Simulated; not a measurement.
How far PBE and r2SCAN part for WC, C → O

The reference is WC (space group P-6m2, No. 187; a = 2.9219 Å, c = 2.8471 Å).

(Cell as relaxed with PBE.)

Levels (PAW): PBE (420 eV, no spin-orbit coupling); r2SCAN (500 eV, no SOC).

Each level relaxes its own structure.

```tsv
base	PBE	r2SCAN
volume per atom	10.52 Å³	10.42 Å³
lattice parameter a	2.922 Å	2.912 Å
band gap	zero	zero
```

Perturbation: every C is replaced by O, then cell and atoms are relaxed.

```tsv
quantity	PBE	r2SCAN
c/a ratio	1.236	…
lattice parameter a	2.746 Å	…
```

Question: Predict the r2SCAN column.

Answer: 
- c/a ratio, r2SCAN: 1.233
- lattice parameter a, r2SCAN: 2.725 Å

PBE's c/a ratio lies 0.003 above r2SCAN's; PBE's lattice parameter a lies 0.021 Å above r2SCAN's (0.8 %). Neither level is exact; r2SCAN is the comparison here, not a measurement.

No phonon test of stability was made. As relaxed here, WO is a hypothetical phase, not in the database extracts checked. No Hubbard U is applied, and correlation can decide whether such a compound is a metal. The final runs are not spin-polarised. WO keeps WC's space group (P-6m2) and sixfold coordination on relaxing, but its cell is markedly longer along c and shorter along a.
